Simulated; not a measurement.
Worked example: zone-centre phonon calculation of ZnO (P6_3mc, 4 atoms in the cell).

Method of the run: PBE (plane waves, PAW).

```
CELL_PARAMETERS angstrom
      1.62987    -2.82303     0.00000
      1.62987     2.82303     0.00000
      0.00000     0.00000     5.22563
ATOMIC_POSITIONS crystal
  Zn 0.66667 0.33333 0.50000
  Zn 0.33333 0.66667 0.00000
  O  0.66667 0.33333 0.88200
  O  0.33333 0.66667 0.38200
```

Reference input (self-consistent single point, DFT, PBE, plane waves, default PAW files): basis.ecutwfc = 420 eV; kpoints.mp_grid.grid = 9 9 5; hamiltonian.xc = pbe; hamiltonian.pseudopotentials = {kind: paw} (the program's default PAW files); scf.occupations.method = fermi_dirac; scf.occupations.width = 0.02 eV. This run's input differs from it in these lines:

```diff
@@ -21,8 +21,9 @@
   occupations:
-    method: fermi_dirac
-    width: 0.02
-output:
-  forces: true
-  eigenvalues: true
-  stress: true
+    method: fixed
+  convergence:
+    dr2_threshold: 1.0e-05 eV
+phonons:
+  method: dfpt
+  dielectric: true
+  rigid_motions: translations
```

The program printed (abridged):

```
SCF iter   1: F=—  HF=-7773.678210 eV  |F-HF|=—  |Δ(HF+E_count)|=         —  Δρ=6.51e-4  dr2=6.15e-5  ethr=1.77e-3  ⟨swp⟩=5.1  Hψ=10055  notcnv=0  defer=227
all-band conjugate gradients solve this SCF's bands
preconditioner: auto → Resta (q_TF=auto, 2.600 Å⁻¹)
SCF iter   2: F=—  HF=-7773.679481 eV  |F-HF|=—  |Δ(HF+E_count)|=   1.27e-3  Δρ=4.12e-4  dr2=2.75e-5  ethr=1.71e-7  ⟨swp⟩=2.9  Hψ=6913  notcnv=0  defer=230
   [... lines left out ...]
iter 5 did not close the SCF: its close was put off for the readings that it lacked (scf_convergence_deferred on its scf_iter line)
SCF iter   5: F=-7773.679599 eV  HF=-7773.679599 eV  |F-HF|=5.72e-8  |Δ(HF+E_count)|=   2.64e-6  Δρ=2.26e-5  dr2=1.77e-7  ethr=4.81e-9  ⟨swp⟩=2.0  Hψ=4452  notcnv=0  defer=230
SCF iter   6: F=-7773.679599 eV  HF=-7773.679599 eV  |F-HF|=4.19e-8  |Δ(HF+E_count)|=   2.54e-7  Δρ=1.38e-5  dr2=7.35e-8  ethr=4.93e-10  ⟨swp⟩=9.2  Hψ=20106  notcnv=0
SCF 1 converged in 6 iterations: F = -7773.679599 eV  dr2 = 7.35e-8
DFPT response loops at Γ: preconditioner auto → Resta (q_TF=auto, 2.600 Å⁻¹)  ε∞=8.7 (no band partly filled) …
── the response to a field inside a basis, on 14×14×8 k-points: an SCF that follows is theirs, and a resumed run solves both again ──
Crystal: 4 atoms, lattice volume = 48.088 Å³
Bands: 19, of which v1, the nominal top of the filled ones, is band 18 counted from 1 (17 counted from 0)
k-points: 224
Initial density: handed on by an earlier stage of this run
Initial wavefunctions: pseudopotential atomic-orbital guess (no wavefunctions were taken with the density)
Eigensolver: Dense (224 Hₖ)
   [... lines left out ...]
WARN: field response: ε∞ stands inside a basis, on 14×14×8 points …
Free energy (F): -7773.679599 eV
Fermi energy:    7.072436 eV
   [... lines left out ...]
        519.20      1             0.0000
        538.23      1            16.2158
  optical modes at Γ + LO–TO along q̂ = [0.0000, 0.0000, 1.0000]:
      ω (cm⁻¹)  modes    IR ((D/Å)²/amu)
         88.80      2             0.0000
        247.06      1             0.0000
        386.16      2            32.4315
        417.32      2             0.0000
        519.20      1             0.0000
        519.40      1            16.8687
```

The run's two SCFs took 11 iterations in all.  The full log also holds: “iter 4 did not close the SCF: its close was put off for the readings that it lacked (scf_convergence_deferred on its scf_iter line)”. The full log also holds: “iter 5 did not close the SCF: its close was put off for the readings that it lacked (scf_convergence_deferred on its scf_iter line)”.

Summary of the result:
* **Free energy E − TS (on the zero of these files)**: -7773.6796 eV
* **Top of the valence band (on the code's own zero)**: 7.07 eV
* **Gap on the k-point mesh**: 0.79 eV
* **Zone-centre frequencies (cm⁻¹; negative means imaginary)**: 0, 0, 0, 89, 89, 247, 353, 386, 386, 417, 417, 519
* **ε∞ from the field response on 14×14×8 k-points (xx, yy, zz)**: 5.12, 5.12, 5.15
* **Born charges from the same field response (mean of the diagonal, e)**: Zn 2.14, Zn 2.14, O -2.14, O -2.14

The starting cell has typed, rounded lattice constants, without a prior relaxation at this level. Its lattice was rescaled by up to half a per cent. The frequencies listed for the zone centre hold no LO-TO term.

Cost on one core of a shared machine: roughly 4 min.

Keys are those of the program.
